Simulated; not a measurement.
A 63-atom cell of Na vacancy in NaI (Fm-3m), charge −1, off equilibrium (a step of a relaxation). Level of theory: PBE, PAW (plane waves to 420 eV). 2×2×2 shifted k-points, no spin polarisation. The relaxation began from host sites, with small random moves.

```
63
Lattice="13.052 0.000 0.000 0.000 13.052 0.000 0.000 0.000 13.052" Properties=species:S:1:pos:R:3 pbc="T T T"
Na     0.005     3.261     3.256
Na     3.256     0.000     3.258
Na     3.272     3.263     0.000
I     -0.038    -0.020     3.222
I      0.035     3.310     0.014
I      3.281    -0.018     0.055
I      3.257     3.263     3.270
Na    -0.004     0.008     6.526
Na     0.006     3.260     9.782
Na     3.267     0.007     9.793
Na     3.263     3.264     6.517
I      0.039    -0.040     9.811
I     -0.004     3.260     6.534
I      3.272    -0.002     6.526
I      3.260     3.259     9.781
Na    -0.006     6.527    -0.007
Na     0.008     9.791     3.266
Na     3.257     6.519     3.264
Na     3.271     9.793     0.002
I      0.004     6.525     3.271
I      0.010     9.741     0.034
I      3.272     6.527     0.003
I      3.271     9.788     3.258
Na     0.006     6.527     6.533
Na    -0.002     9.787     9.797
Na     3.265     6.520     9.796
Na     3.263     9.790     6.517
I     -0.005     6.519     9.792
I      0.005     9.793     6.521
I      3.265     6.534     6.530
I      3.262     9.791     9.780
Na     6.522    -0.008     0.002
Na     6.520     3.262     3.269
Na     9.786    -0.009     3.264
Na     9.789     3.254     0.002
I      6.525     0.009     3.264
I      6.522     3.271    -0.002
I      9.745    -0.001     0.041
I      9.796     3.267     3.267
Na     6.527    -0.005     6.519
Na     6.533     3.260     9.793
Na     9.798     0.000     9.791
Na     9.784     3.261     6.534
I      6.520     0.005     9.785
I      6.534     3.266     6.528
I      9.785    -0.008     6.523
I      9.795     3.270     9.791
Na     6.534     6.523    -0.001
Na     6.534     9.785     3.265
Na     9.796     6.527     3.258
Na     9.781     9.791     0.005
I      6.531     6.520     3.258
I      6.534     9.786    -0.001
I      9.798     6.524     0.001
I      9.781     9.790     3.258
Na     6.529     6.528     6.518
Na     6.529     9.797     9.787
Na     9.788     6.530     9.781
Na     9.792     9.792     6.534
I      6.527     6.518     9.793
I      6.528     9.798     6.528
I      9.792     6.520     6.520
I      9.790     9.791     9.797
```

Q: Which atoms (counted from 1) feel the largest forces, and how much energy is released by the end of this relaxation?

A: 
```json
[
 {"atom": "I4", "Fx": "0.05", "Fy": "0.03", "Fz": "0.24", "size (eV/Å)": "0.25"},
 {"atom": "I12", "Fx": "-0.06", "Fy": "0.06", "Fz": "-0.20", "size (eV/Å)": "0.22"},
 {"atom": "I6", "Fx": "0.18", "Fy": "0.03", "Fz": "-0.08", "size (eV/Å)": "0.20"}
]
```
Relaxation lowers the energy by 0.16 eV.
